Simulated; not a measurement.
# BN: response to strain

Consider BN in the zinc blende structure (space group F-43m, No. 216; a = 3.606 Å). Axes: x, y, z lie along the cube axes.

Strains are applied to the cell and any free atomic positions relax; under biaxial strain the out-of-plane vector relaxes too; under stress the whole cell relaxes.

Level of theory: plane-wave PAW DFT at the PBEsol level (unnamed code 420 eV), without spin-orbit coupling.

Notes on the quantities. energy relative to the base: free energy F.

```csv
change,band gap,electron mass,gap character,energy relative to the base
base,4.30 eV,"0.89 mₑ along k, 0.29 mₑ across (at X)","indirect, Γ → X",0 meV/atom
"biaxial strain +0.69 %, plane normal [001], relaxed out of plane",4.11 eV,"0.88 mₑ along k, 0.30 mₑ across (at M)","indirect, Γ → M",+1.5 meV/atom
isotropic strain −5.06 %,4.45 eV,"0.84 mₑ along k, 0.29 mₑ across (at X)","indirect, Γ → X",+186 meV/atom
isotropic strain −4.00 %,4.42 eV,"0.85 mₑ along k, 0.29 mₑ across (at X)","indirect, Γ → X",+113 meV/atom
isotropic strain −1.83 %,4.35 eV,"0.87 mₑ along k, 0.29 mₑ across (at X)","indirect, Γ → X",+22 meV/atom
uniaxial strain ε_xx = +3.43 %,3.96 eV,"0.88 mₑ along k, 0.30 mₑ across (at X)","indirect, Γ → X",+17 meV/atom
uniaxial strain ε_yy = +3.11 %,3.99 eV,"0.88 mₑ along k, 0.30 mₑ across (at X)","indirect, Γ → X",+14 meV/atom
uniaxial strain ε_yy = +5.26 %,3.80 eV,"0.87 mₑ along k, 0.30 mₑ across (at X)","indirect, Γ → X",+39 meV/atom
"uniaxial stress, 3 GPa compression along x",4.21 eV,"0.88 mₑ along k, 0.30 mₑ across (at M)","indirect, Γ → M",+0.2 meV/atom
"uniaxial stress, 2 GPa tension along z",4.27 eV,"0.89 mₑ along k, 0.29 mₑ across (at X)","indirect, Γ → X",+0.1 meV/atom
```

Effective masses come from finite differences of ±0.01 Å⁻¹. Along k means along the line from Γ to the band edge. Beyond what the load breaks, stability against distortions was not tested. Labels are those of the standard path for the cell's own space group: in the tetragonally strained cells, M is the cubic X point along the unique axis, and X stands for the cubic X points across it.
